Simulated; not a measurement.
Start of a relaxation of (Si,Ge,Sn) alloy cell Sn3Ge2Si3 (diamond start), prepared with a machine-learned potential:

```
CELL_PARAMETERS angstrom
      0.01343     5.97382     5.97315
      5.97737     0.01403     5.97256
      5.98312     5.97898     0.00827
ATOMIC_POSITIONS crystal
  Sn 0.00995 0.99733 0.00459
  Si 0.99697 0.01629 0.48482
  Si 0.99345 0.49203 0.01725
  Sn 0.01708 0.49055 0.48708
  Sn 0.49228 0.99352 0.00055
  Ge 0.49483 0.02107 0.50152
  Sn 0.49155 0.50209 0.02135
  Si 0.50954 0.48727 0.48196
  Si 0.11192 0.14132 0.13802
  Ge 0.12829 0.10663 0.61687
  Si 0.11565 0.61922 0.11173
  Sn 0.13075 0.63552 0.63502
  Ge 0.62148 0.11705 0.13673
  Ge 0.63719 0.13264 0.61153
  Si 0.64313 0.61221 0.13817
  Sn 0.60592 0.63526 0.61278
```

Level of theory: PBE (plane waves to 420 eV, PAW). Spin–orbit coupling is left out. Its k-point mesh 4×4×4, Fermi–Dirac width 0.01 eV.

Held fixed: nothing of the cell; free forces relaxed under 0.03 eV/Å.

**Question.** What does it relax into, and how much energy is released?

**Answer.** The energy falls by 0.289 eV, and the end has space group P1.

```
CELL_PARAMETERS angstrom
      0.00849     5.98322     5.97228
      6.00162    -0.00024     5.98098
      6.00184     5.99213    -0.00047
ATOMIC_POSITIONS crystal
  Sn 0.00181 0.99744 0.00380
  Si 0.99870 0.01517 0.48897
  Si 0.99413 0.49297 0.01821
  Sn 0.01077 0.49241 0.48670
  Sn 0.49701 0.99719 0.00483
  Ge 0.49587 0.01318 0.49585
  Sn 0.49317 0.49911 0.01518
  Si 0.51211 0.49206 0.48454
  Si 0.11224 0.13808 0.13855
  Ge 0.13094 0.11481 0.61443
  Si 0.11716 0.61813 0.11818
  Sn 0.13096 0.63073 0.62935
  Ge 0.61949 0.12106 0.13952
  Ge 0.63347 0.13340 0.60932
  Si 0.63794 0.61193 0.13819
  Sn 0.61423 0.63232 0.61437
```
